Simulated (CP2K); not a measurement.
# Converging the cutoff of the density grid: PtS₂ (P3m1, 3 atoms in the cell)

```
CELL_PARAMETERS angstrom
      3.52230     0.00000     0.00000
     -1.76115     3.05040     0.00000
      0.00000     0.00000     5.01480
ATOMIC_POSITIONS crystal
  Pt 0.00000 0.00000 0.00997
  S  0.33333 0.66667 0.23000
  S  0.66667 0.33333 0.77000
```

Computed with PBE, GPW, DZVP-MOLOPT-SR-GTH basis, GTH-PBE potentials (GTH_POTENTIALS) (CP2K).

Base settings: CUTOFF = 500 Ry; REL_CUTOFF = 40 Ry; SMEAR/METHOD = FERMI_DIRAC; ELECTRONIC_TEMPERATURE = 580.23 K; KPOINTS/SCHEME = MACDONALD 3 3 2 0 0 0.25; XC_FUNCTIONAL = PBE; Pt/BASIS_SET = DZVP-MOLOPT-SR-GTH-q18; Pt/POTENTIAL = GTH-PBE-q18; S/BASIS_SET = DZVP-MOLOPT-SR-GTH-q6; S/POTENTIAL = GTH-PBE-q6.

The mesh stays at the base's, so the ladder's end is converged at best in this setting alone.

Only quantities that move along the ladder and can be compared are tabulated; the gap is left out on so coarse a mesh.

The starting cell has typed, rounded lattice constants, without a prior relaxation at this level. Its lattice was rescaled by up to half a per cent. One atom was moved a little off its site on purpose. Values carry the incompleteness of an atom-centred basis. In the base run, with a pressure of about 13 GPa the cell is away from its equilibrium volume at this level. In the base run, forces exceed 1 eV/Å.

Steps (CUTOFF): 180 Ry; 200 Ry; 220 Ry; 250 Ry; 280 Ry; 300 Ry; 350 Ry; 400 Ry; 450 Ry; 500 Ry; 550 Ry; 600 Ry; 680 Ry; 750 Ry; 880 Ry; 1000 Ry; 1200 Ry.

What is the coarsest CUTOFF that holds the forces within 0.02 eV/Å of the last step, with all finer ones?

250 Ry; the step before is off by 0.024 eV/Å.

What is the coarsest CUTOFF that holds the free energy within 0.5 meV/atom of the last step, with all finer ones?

250 Ry; the step before is off by 0.94 meV/atom.

| CUTOFF | free energy less the last step's (meV/atom) | largest difference of a force vector from the last step's (eV/Å) |
|---|---|---|
| 180 Ry | -0.80 | 0.029 |
| 200 Ry | -0.90 | 0.029 |
| 220 Ry | -0.94 | 0.024 |
| 250 Ry | -0.16 | 0.008 |
| 280 Ry | 0.06 | 0.004 |
| 300 Ry | 0.16 | 0.005 |
| 350 Ry | 0.04 | 0.005 |
| 400 Ry | -0.01 | 0.002 |
| 450 Ry | -0.02 | 0.002 |
| 500 Ry | 0.03 | 0.000 |
| 550 Ry | 0.00 | 0.001 |
| 600 Ry | -0.09 | 0.002 |
| 680 Ry | -0.02 | 0.002 |
| 750 Ry | -0.20 | 0.011 |
| 880 Ry | -0.06 | 0.000 |
| 1000 Ry | -0.02 | 0.000 |
| 1200 Ry | 0.00 | 0.000 |
